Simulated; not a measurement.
**SrCo₂Ge₂ (space group I4/mmm, No. 139; non-magnetic; a cell from a computed database, its experimental status unchecked)**

```cif
data_Co4Ge4Sr2
_chemical_formula_sum 'Sr2 Co4 Ge4'
_space_group_name_H-M_alt 'I4/mmm'
_space_group_IT_number 139
_space_group_name_Hall '-I 4 2'
_cell_length_a 3.97327
_cell_length_b 3.97327
_cell_length_c 10.70447
_cell_angle_alpha 90.000
_cell_angle_beta 90.000
_cell_angle_gamma 90.000
loop_
_atom_site_label
_atom_site_type_symbol
_atom_site_symmetry_multiplicity
_atom_site_Wyckoff_symbol
_atom_site_fract_x
_atom_site_fract_y
_atom_site_fract_z
_atom_site_occupancy
Sr1 Sr 2 a 0.00000 0.00000 0.00000 1
Co1 Co 4 d 0.00000 0.50000 0.25000 1
Ge1 Ge 4 e 0.00000 0.00000 0.36081 1
```
(The calculation used a cell of 5 atoms; values per cell refer to that cell.)

Computed with an electronic-structure code, PBEsol, PAW, cutoff 420 eV, scalar-relativistic without spin-orbit coupling. k-mesh 16×16×16 (Γ-centred); smearing 0.05 eV (Fermi–Dirac).

* **Volume per atom**: 16.90 Å³
* **Density**: 6.89 g/cm³
* **Band gap**: zero
* **Total energy**: -4437.509 eV/atom (σ→0; compares only within this code and set-up)

No phonon test of stability was made. Seeded moments were not kept for the base. The final runs are not spin-polarised.
